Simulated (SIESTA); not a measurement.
# Sensitivity of a calculation on Ag2F3 (R-3c, 10 atoms in the cell) to its settings

```xyz
10
Lattice="2.8738 1.6592 5.3233 -2.8738 1.6592 5.3233 0.0000 -3.3184 5.3233" Properties=species:S:1:pos:R:3 pbc="T T T"
Ag     0.0000     0.0000    13.5344
Ag     0.0000     0.0000     2.4356
Ag     0.0000     0.0000    10.4206
Ag     0.0000     0.0000     5.5494
F      0.8870    -1.7821     9.3158
F     -0.8870     1.7821     6.6542
F      1.0998     1.6592     9.3158
F     -1.0998    -1.6592     6.6542
F     -1.9868     0.1229     9.3158
F      1.9868    -0.1229     6.6542
```
Moments meant for the start (each program seeds them in its own way; μB, in the order of the atoms Ag Ag Ag Ag F F F F F F): 1.0 1.0 1.0 1.0 0.0 0.0 0.0 0.0 0.0 0.0.

Base run A: SIESTA with GGA PBEsol, numerical atomic orbitals DZP, PseudoDojo PBEsol standard norm-conserving potentials (rewritten from UPF to PSML), self-consistent single point.

Its settings: XC.functional = GGA; XC.authors = PBEsol; potentials = PseudoDojo PBEsol standard; PAO.BasisSize = DZP; PAO.EnergyShift = 0.01 Ry; MeshCutoff = 300 Ry; kgrid.MonkhorstPack = 5 5 5; OccupationFunction = FD; ElectronicTemperature = 0.1 eV; Spin = polarized; MaxSCFIterations = 150; SCF.Mixer.Method = Pulay; SCF.Mixer.Weight = 0.1; SCF.Mixer.History = 6; SCF.DM.Tolerance = 1.0E-05.

The starting cell comes from a database of computed structures (which also holds hypothetical and non-ambient phases and stackings), without a prior relaxation at this level. The starting moments vanished: run A ended non-magnetic, which is not shown to be the ground state. Run D kept a net moment, so its differences from A mix the smearing with a change of magnetic state. Values carry the incompleteness of an atom-centred basis. In the base run, with a pressure of about -5 GPa the cell is away from its equilibrium volume at this level; most of that pressure comes from the short orbitals, since it nearly vanishes with the longer ones of run K. The run gives no clean gap (levels at the Fermi energy touch, overlap or are partly filled at this smearing), which alone does not show that the compound is a metal.

ΔF is the free energy per atom less that of run A. A dash stands where there is no value to compare (another energy zero or no entropy term, no result, no spin, no clean gap, or a mesh too coarse for one). Total energies depend on the potentials, the functional and any Hubbard or dispersion term, so they are compared only between runs that share all of them.

```tsv
run	change	ΔF (meV/atom)	pressure (GPa)	largest force (eV/Å)	size of the net moment (μB/atom)	k-points	valence electrons
A	base	0.00	-4.61	0.070	0.00	63	118
B	pseudopotentials: PseudoDojo PBEsol standard → PseudoDojo PBEsol fully relativistic; Spin: polarized → spin-orbit [GGA PBEsol with spin-orbit coupling]	–	-4.74	0.062	0.00	125	118
C	lattice scaled by 1.015	27.6	-8.12	0.126	0.00	63	118
D	OccupationFunction: FD → MP; ElectronicTemperature: 0.1 eV → 0.2 eV; OccupationMPOrder: default → 1	16.6	-4.66	0.083	0.20	63	118
E	kgrid.MonkhorstPack: 5 5 5 → 5 5 5 shifted by 0.0 0.0 0.5	-0.01	-4.61	0.070	0.00	75	118
F	SCF.DM.Tolerance: 1.0E-05 → default; SCF.DM.Converge: default → false; SCF.H.Converge: default → false; SCF.FreeE.Converge: default → true; SCF.FreeE.Tolerance: default → 1.0E-05 eV	0.00	-4.61	0.070	0.00	63	118
G	2 x 1 x 1 supercell, mesh divided and rounded up; kgrid.MonkhorstPack: 5 5 5 → 3 5 5	-0.01	-4.61	0.070	0.00	38	236
H	Charge.Hirshfeld: default → end; Charge.Voronoi: default → end	–	-4.61	0.070	0.00	63	118
I	MaxSCFIterations: 150 → 300; SCF.Mixer.Weight: 0.1 → 0.5	0.00	-4.61	0.070	0.00	63	118
J	SCF.DM.Tolerance: 1.0E-05 → 1.0E-06	0.00	-4.61	0.070	0.00	63	118
K	PAO.EnergyShift: 0.01 Ry → 0.002 Ry	-506.0	0.19	0.029	0.00	63	118
```

Run K against A: The free energy falls by 506 meV/atom, the pressure goes from -4.61 to 0.19 GPa and the largest force goes from 0.070 to 0.029 eV/Å.

Run B against A: The pressure goes from -4.61 to -4.74 GPa and the largest force goes from 0.070 to 0.062 eV/Å.
